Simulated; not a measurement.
Consider a (111) superlattice of 3 double layers of MgSe and 15 of CdS (both in the zinc blende type), in-plane lattice that of Ge; the cell holds Mg3Se3Cd15S15 (MgSe and CdS held in this type, which need not be the stable form). Offsets are the edge of CdS less that of MgSe.

Methods: PBE (plane waves to 420 eV, PAW); r2SCAN (plane waves to 500 eV, PAW); HSE06 (plane waves to 420 eV, PAW). Geometries and values that name no level are of the first. Scalar-relativistic, without spin–orbit coupling; PBE gaps are too small against experiment. Its k-point mesh 9×9×1, Fermi–Dirac width 0.01 eV. HSE06 ran on meshes of its own (6×6×2); its edges and gaps are taken over the mesh and over extra points off it, mostly where PBE has its edges.

Q: Predict its period, gap and band alignment.

A: 
- period = 63.21 Å
- in-plane lattice vector = 4.075 Å
- strain of bulk MgSe held on this lattice, in plane and along the normal = -3.87 %, then +2.98 %
- strain of bulk CdS held on this lattice, in plane and along the normal = -2.76 %, then +2.34 %
- PBE gap of the superlattice over the mesh and listed points off it = 0.62 eV (below the 1.01 eV of bulk CdS held on this lattice, as built-in fields along the polar [111] axis tilt the bands within the layers)
- r2SCAN gap of the superlattice over the mesh and listed points off it = 1.03 eV
- valence offset, CdS less MgSe (PBE) = +0.15 eV
- valence offset, CdS less MgSe (HSE06 edges on the PBE line-up) = +0.15 eV
